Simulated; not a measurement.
Given:

End structure of NH3 on the 1x1 (0001) surface of hexagonal WC (cut with top plane W), one in a 2x2 cell, started at the site 'bridge W-W (span 2.9 Å)':

```xyz
32
Lattice="5.8441 0.0000 0.0000 -2.9221 5.0611 0.0000 0.0000 0.0000 28.0000" Properties=species:S:1:pos:R:3 pbc="T T T"
W      0.0000     0.0000     9.7753
W     -1.4610     2.5306     9.7753
W      2.9221     0.0000     9.7753
W      1.4610     2.5306     9.7753
C      1.4610     0.8435    11.1335
C      0.0000     3.3741    11.1335
C      4.3831     0.8435    11.1335
C      2.9221     3.3741    11.1335
W      0.0000     0.0000    12.5749
W     -1.4610     2.5306    12.5749
W      2.9221     0.0000    12.5749
W      1.4610     2.5306    12.5749
C      1.4609     0.8436    13.9996
C      0.0000     3.3740    13.9996
C      4.3832     0.8436    13.9996
C      2.9221     3.3741    13.9993
W      0.0000    -0.0010    15.4251
W     -1.4619     2.5310    15.4252
W      2.9221     0.0000    15.4227
W      1.4619     2.5310    15.4252
C      1.4755     0.8351    16.8681
C      0.0000     3.3908    16.8681
C      4.3685     0.8351    16.8682
C      2.9220     3.3741    16.8622
W      0.0000     0.0110    18.2127
W     -1.4516     2.5250    18.2127
W      2.9219     0.0000    18.2890
W      1.4514     2.5251    18.2127
N      2.9219    -0.0004    20.5905
H      3.7644    -0.4693    20.9337
H      2.9067     0.9635    20.9341
H      2.0947    -0.4957    20.9340
```

Slab: 32 atoms, 8.4 Å thick at the start under the adsorbate (thin: gaps and levels are the slab's own); k 6x6x1, smearing 0.1 eV, dipole-corrected; single point; on the structure that PBE left under its start's symmetry; no spin, no spin-orbit, no U, no dispersion correction. At the end it is bonded to W. In PBE it is, or lies within 0.03 eV of, the lowest of the starts that converged; the order may differ at this level.

A negative adsorption energy means that the adsorbate is more stable on the surface than in its reference.

Question: What adsorption energy against NH3(g) at the same level does r2SCAN, at the PBE geometry give?

Answer: -1.02 eV

Question: What work function of the top face does r2SCAN, at the PBE geometry give?

Answer: 2.74 eV

Question: Give the change of the step from the bottom to the top vacuum level, against the clean slab at the level r2SCAN, at the PBE geometry.

Answer: -2.33 eV
